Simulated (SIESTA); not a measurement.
A self-consistent single point of Hf2HC (R-3m, 4 atoms in the cell) with SIESTA.

Computed with GGA PBEsol, numerical atomic orbitals DZP, PseudoDojo PBEsol standard norm-conserving potentials (rewritten from UPF to PSML) run with SIESTA.

The change in words: lattice scaled by 0.98. Reference geometry:
```yaml
crystal:
  lattice:
    - [1.64565, 0.95011, 5.17841]
    - [-1.64565, 0.95011, 5.17841]
    - [0.00000, -1.90023, 5.17841]
  atoms:
    - { symbol: Hf, position: [0.75545, 0.75545, 0.75545] }
    - { symbol: Hf, position: [0.24455, 0.24455, 0.24455] }
    - { symbol: H, position: [0.00000, 0.00000, 0.00000] }
    - { symbol: C, position: [0.50000, 0.50000, 0.50000] }
```

Reference input (self-consistent single point, DFT, GGA PBEsol, numerical atomic orbitals DZP, PseudoDojo PBEsol standard norm-conserving potentials (rewritten from UPF to PSML)): XC.functional = GGA; XC.authors = PBEsol; potentials = PseudoDojo PBEsol standard; PAO.BasisSize = DZP; PAO.EnergyShift = 0.01 Ry; MeshCutoff = 300 Ry; kgrid.MonkhorstPack = 11 11 11; OccupationFunction = MP; OccupationMPOrder = 0; ElectronicTemperature = 100 meV; MaxSCFIterations = 150; SCF.Mixer.Method = Broyden. This run's input differs from it in these lines:

```diff
@@ -13,5 +13,5 @@
 %block LatticeVectors
-     1.645645000    0.950114000    5.178413000
-    -1.645645000    0.950114000    5.178413000
-     0.000000000   -1.900227000    5.178413000
+     1.612732000    0.931112000    5.074845000
+    -1.612732000    0.931112000    5.074845000
+     0.000000000   -1.862222000    5.074845000
 %endblock LatticeVectors
@@ -19,6 +19,6 @@
 %block AtomicCoordinatesAndAtomicSpecies
-     0.000000000    0.000000755   11.736049697  1
-    -0.000000000    0.000000245    3.799189303  1
+     0.000000000    0.000001511   11.501329292  1
+    -0.000000000    0.000000489    3.723205708  1
      0.000000000    0.000000000    0.000000000  2
-     0.000000000    0.000000500    7.767619500  3
+     0.000000000    0.000001000    7.612267500  3
 %endblock AtomicCoordinatesAndAtomicSpecies
```

Output (repeated stretches shortened):

```
        iscf     Eharris(eV)        E_KS(eV)     FreeEng(eV)     dDmax    Ef(eV) dHmax(eV)
   scf:    1    -3215.957716    -3242.090226    -3242.098613  1.624373 -3.764056 11.861857
   scf:    2    -3250.820368    -3248.406671    -3248.416535  0.108552 -4.011396  2.592385
   scf:    3    -3248.932859    -3248.696829    -3248.706784  0.042436 -4.065501  1.472385
   scf:    4    -3248.851246    -3248.794920    -3248.804467  0.047871 -4.148507  0.279759
   scf:    5    -3248.804041    -3248.800347    -3248.810091  0.025013 -4.190085  0.046889
   [... 7 lines left out ...]
   scf:   13    -3248.800408    -3248.800408    -3248.810192  0.000025 -4.194223  0.000207
   scf:   14    -3248.800408    -3248.800408    -3248.810192  0.000015 -4.194231  0.000134
   scf:   15    -3248.800408    -3248.800408    -3248.810192  0.000013 -4.194237  0.000101
   scf:   16    -3248.800408    -3248.800408    -3248.810192  0.000009 -4.194242  0.000076
SCF Convergence by DM+H criterion
max |DM_out - DM_in|         :     0.0000092383
max |H_out - H_in|      (eV) :     0.0000763750
SCF cycle converged after 16 iterations

Using DM_out to compute the final energy and forces

siesta: E_KS(eV) =            -3248.8004

siesta: E_KS - E_eggbox =     -3248.8004

siesta: Atomic forces (eV/Ang):
     1   -0.000000    0.000002   -0.827677
     2    0.000000   -0.000002    0.827677
     3    0.000000    0.000000   -0.000000
     4   -0.000000   -0.000000    0.000000
   Tot   -0.000000    0.000000   -0.000000
   Max    0.827677
   Res    0.337898    sqrt( Sum f_i^2 / 3N )
   Max    0.827677    constrained

Stress tensor Voigt[x,y,z,yz,xz,xy] (kbar):      -93.04      -93.04      -93.14        0.00       -0.00       -0.00
(Free)E + p*V (eV/cell)    -3246.1541
   [... lines left out ...]
siesta: FreeEng =     -3248.810192
   [... lines left out ...]
siesta:    -0.058070   -0.000000    0.000000
siesta:    -0.000000   -0.058070    0.000000
siesta:    -0.000000    0.000000   -0.058132

siesta: Cell volume =         45.723330 Ang**3

siesta: Pressure (static):
siesta:                Solid            Molecule  Units
siesta:           0.00063269          0.00114385  Ry/Bohr**3
siesta:           0.05809095          0.10502379  eV/Ang**3
siesta:          93.07196823        168.26666996  kBar
```

The run converged in 16 iterations. Against the reference run the free energy rises by 10.5 meV/atom, the pressure goes from -3.89 to 9.31 GPa and the largest force goes from 0.100 to 0.828 eV/Å.

The starting cell comes from a database of computed structures (which also holds hypothetical and non-ambient phases and stackings), without a prior relaxation at this level. For this run, on top of that: lattice scaled by 0.98. Values carry the incompleteness of an atom-centred basis. With a pressure of about 9 GPa the cell is away from its equilibrium volume at this level.

Cost on one core of a shared machine: roughly 4 min.
